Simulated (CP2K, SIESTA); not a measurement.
A SIESTA input for a self-consistent single point of YCuO2 (R-3m, 4 atoms in the cell) (DFT, GGA PBEsol, numerical atomic orbitals TZP, PseudoDojo PBEsol standard norm-conserving potentials (rewritten from UPF to PSML)):

```
# files in the folder: Y.psml Cu.psml O.psml (PseudoDojo PBEsol standard)
SystemName  YCuO2
SystemLabel YCuO2

NumberOfAtoms                4
NumberOfSpecies              3
%block ChemicalSpeciesLabel
  1 39 Y
  2 29 Cu
  3 8 O
%endblock ChemicalSpeciesLabel
LatticeConstant              1.0 Bohr
%block LatticeVectors
     3.335990220    1.926035322   10.719911748
    -3.335990220    1.926035322   10.719911748
     0.000000000   -3.852070645   10.719911748
%endblock LatticeVectors
AtomicCoordinatesFormat      ScaledCartesian
%block AtomicCoordinatesAndAtomicSpecies
     0.000000000    0.000000000   16.079867622  1
     0.000000000    0.000000000    0.000000000  2
     0.000000000    0.000000000    3.423050060  3
    -0.000000000   -0.000000000   28.736685185  3
%endblock AtomicCoordinatesAndAtomicSpecies

XC.functional                GGA
XC.authors                   PBEsol
PAO.BasisSize                TZP
PAO.EnergyShift              0.005 Ry
MeshCutoff                   350 Ry
%block kgrid.MonkhorstPack
    6   0   0  0.0
    0   6   0  0.0
    0   0   6  0.0
%endblock kgrid.MonkhorstPack
OccupationFunction           FD
ElectronicTemperature        10 K

MaxSCFIterations             150
SCF.Mixer.Method             Pulay
SCF.Mixer.Weight             0.1
SCF.Mixer.History            8
SCF.DM.Tolerance             1.0E-05
Diag.ParallelOverK           true
WriteForces                  true
```

Task: Give the CP2K input for the same structure, mesh and functional, without smearing (the crystal has a gap, so the 10 K used above leaves the occupations practically fixed).

Result: This is the input that was run; spellings and numerical settings could be chosen otherwise.

```
&GLOBAL
  PROJECT scf
  RUN_TYPE ENERGY_FORCE
  PRINT_LEVEL LOW
&END GLOBAL
&FORCE_EVAL
  METHOD Quickstep
  STRESS_TENSOR ANALYTICAL
  &DFT
    BASIS_SET_FILE_NAME BASIS_MOLOPT
    POTENTIAL_FILE_NAME GTH_POTENTIALS
    &QS
      METHOD GPW
      EPS_DEFAULT 1E-10
    &END QS
    &MGRID
      CUTOFF 600
      REL_CUTOFF 50
      NGRIDS 5
    &END MGRID
    &SCF
      SCF_GUESS ATOMIC
      EPS_SCF 1E-6
      MAX_SCF 100
      ADDED_MOS 7
      &DIAGONALIZATION
        ALGORITHM STANDARD
      &END DIAGONALIZATION
      &MIXING
        METHOD BROYDEN_MIXING
        ALPHA 0.2
        NBUFFER 10
        BETA 1
      &END MIXING
    &END SCF
    &KPOINTS
      SCHEME MONKHORST-PACK 6 6 6
      GAMMA_CENTERED T
    &END KPOINTS
    &XC
      &XC_FUNCTIONAL
        &PBE
          PARAMETRIZATION PBESOL
        &END PBE
      &END XC_FUNCTIONAL
    &END XC
    &PRINT
      &MO
        EIGENVALUES T
        OCCUPATION_NUMBERS T
        NDIGITS 8
        FILENAME mo
        &EACH
          QS_SCF 0
        &END EACH
        ADD_LAST NUMERIC
      &END MO
      &MULLIKEN OFF
      &END MULLIKEN
    &END PRINT
  &END DFT
  &SUBSYS
    &CELL
      A 6.02785900 0.00000000 0.00000000
      B 4.99386400 3.37585700 0.00000000
      C 4.99386300 1.52957700 3.00945400
      PERIODIC XYZ
    &END CELL
    &COORD
      SCALED
      Y        0.50000000     0.50000000     0.50000000
      Cu       0.00000000     0.00000000     0.00000000
      O        0.10643900     0.10643900     0.10643900
      O        0.89356100     0.89356100     0.89356100
    &END COORD
    &KIND Y
      BASIS_SET DZVP-MOLOPT-SR-GTH-q11
      POTENTIAL GTH-PBE-q11
    &END KIND
    &KIND Cu
      BASIS_SET DZVP-MOLOPT-SR-GTH-q11
      POTENTIAL GTH-PBE-q11
    &END KIND
    &KIND O
      BASIS_SET DZVP-MOLOPT-SR-GTH-q6
      POTENTIAL GTH-PBE-q6
    &END KIND
  &END SUBSYS
  &PRINT
    &FORCES ON
    &END FORCES
    &STRESS_TENSOR ON
    &END STRESS_TENSOR
  &END PRINT
&END FORCE_EVAL
```

Basis, cutoffs, solver keys and any potentials are the target program's own. This input uses DFT PBEsol, GPW, DZVP-MOLOPT-SR-GTH basis, GTH-PBE potentials (GTH_POTENTIALS), which were made for PBE, not PBEsol.

The starting cell comes from a database of computed structures (which also holds hypothetical and non-ambient phases and stackings), without a prior relaxation at this level.
